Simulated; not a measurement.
A working input for LaNbO4 (I4_1/a, 12 atoms in the cell) (DFT, PBEsol, plane waves, default PAW files made with PBE):

Input:
```yaml
crystal:
  lattice:
    - [-2.71706000, 2.71706000, 5.86979800]
    - [2.71706000, -2.71706000, 5.86979800]
    - [2.71706000, 2.71706000, -5.86979800]
  atoms:
    - { symbol: Nb, position: [0.00000000, 0.00000000, 0.00000000] }
    - { symbol: Nb, position: [0.75000000, 0.25000000, 0.50000000] }
    - { symbol: O, position: [0.24490000, 0.32910000, 0.40400000] }
    - { symbol: O, position: [0.07910000, 0.17510000, 0.58420000] }
    - { symbol: O, position: [0.92510000, 0.84090000, 0.59600000] }
    - { symbol: O, position: [0.59090000, 0.49490000, 0.41580000] }
    - { symbol: O, position: [0.50510000, 0.92090000, 0.09600000] }
    - { symbol: O, position: [0.67090000, 0.07490000, 0.91580000] }
    - { symbol: O, position: [0.82490000, 0.40910000, 0.90400000] }
    - { symbol: O, position: [0.15910000, 0.75510000, 0.08420000] }
    - { symbol: La, position: [0.50000000, 0.50000000, 0.00000000] }
    - { symbol: La, position: [0.25000000, 0.75000000, 0.50000000] }
kpoints:
  mp_grid: { grid: [6, 6, 6], shift: [0.5, 0.5, 0.5] }
hamiltonian:
  xc: pbesol
  pseudopotentials: { kind: paw }
scf:
  occupations: { method: gaussian, width: 0.1 eV }
output:
  forces: true
  eigenvalues: true
  stress: true
```

The run converged in 7 iterations: free energy E − TS (on the zero of these files) -25818.0228 eV; top of the valence band (on the code's own zero) 8.15 eV; gap on the k-point mesh 4.13 eV; pressure -5.13 GPa; largest force (vector length) 0.050 eV/Å. Each of these slips is then made, one at a time:

(1)
```diff
-  occupations: { method: gaussian, width: 0.1 eV }
+  occupations: { method: fermi_dirac, width: 0.68 eV }
```

(2)
```diff
-  xc: pbesol
+  xc: hse
```

**Question.** Predict the outcome of each change.

**Answer.** 
(1) A smearing width that is far too large. The run converged in 8 iterations without an error; against the sound input the free energy drops by 47.4 meV/atom, the pressure goes from -5.13 to -2.98 GPa, the largest force goes from 0.050 to 0.128 eV/Å and the gap on the mesh goes from 4.132 to 4.271 eV.

(2) A value that the program does not know. The program stopped before any SCF iteration.
```
Error: YAML parse error: error: line 22 column 7: hamiltonian.xc: unknown variant `hse`, expected one of `lda`, `lda-pw`, `pw92`, `pbe`, `pbesol`, `rpbe`, `revpbe`, `blyp`, `pbe0`, `revpbe0`, `b3lyp`, `b3lyp5`, `hse06`, `wpbeh`, `hiss`, `lc_wpbe`, `cam_b3lyp`, `hf`, `r2scan`, `r2scanh`, `r2scan0`, `r2scan50`
  --> <input>:22:7
   |
20 |  [...]
```

The starting cell comes from a database of published, mostly measured structures (it also holds non-ambient and calculated ones), without a prior relaxation at this level. Its lattice was rescaled by a random factor within 2.5 % of one. In the base run, with a pressure of about -5 GPa the cell is away from its equilibrium volume at this level. The program's pressure includes its estimate of the finite-basis (Pulay) stress. The shifted mesh does not hold Γ, so a gap read on it misses any band edge there.

Left out of this page: 4 runs of the series outside the window shown, repeating another row's setting, or not comparable.
